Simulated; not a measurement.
Charge-transition levels above the valence-band maximum in wurtzite AlN (eV), with each charge state at its own geometry relaxed with PBE, and evaluated there with PBE and r2SCAN. Host gaps: PBE 4.03 eV, r2SCAN 4.67 eV. Cell and caveats: 96-site cell; 2×2×2 shifted k-points; charged states image-corrected; corrections pass 1 eV, so highly charged states may be off by several tenths; flagged in the runs: for some of the defects a host whose relaxation on this sampling wasn't shown to rest, a strain field that reaches the edge of the cell.

```csv
defect,x: PBE (eV),y: r2SCAN (eV)
Al vacancy + 1 H (+1/0),0.13,0.54
Al vacancy + 3 H (+1/0),0.13,0.41
Al vacancy + 1 H (0/−1),0.90,1.23
Al vacancy + 1 H (−1/−2),1.80,1.97
N vacancy + 1 H (0/−1),3.65,3.98
P on the N site (+1/0),0.29,?
```

Fit a straight line to the 5 complete rows and predict the last.

Means: x = 1.322, y = 1.626; Sxx = 8.668, Sxy = 8.556. Slope 8.556 / 8.668 = 0.99, intercept 1.626 − 0.99 × 1.322 = 0.32 eV; the rows scatter by 0.10 eV about the line, and R² = 1.00. Prediction: 0.32 + 0.99 × 0.29 = 0.61 eV. The calculation gave 0.42 eV, 0.19 eV below the line, within twice its scatter.
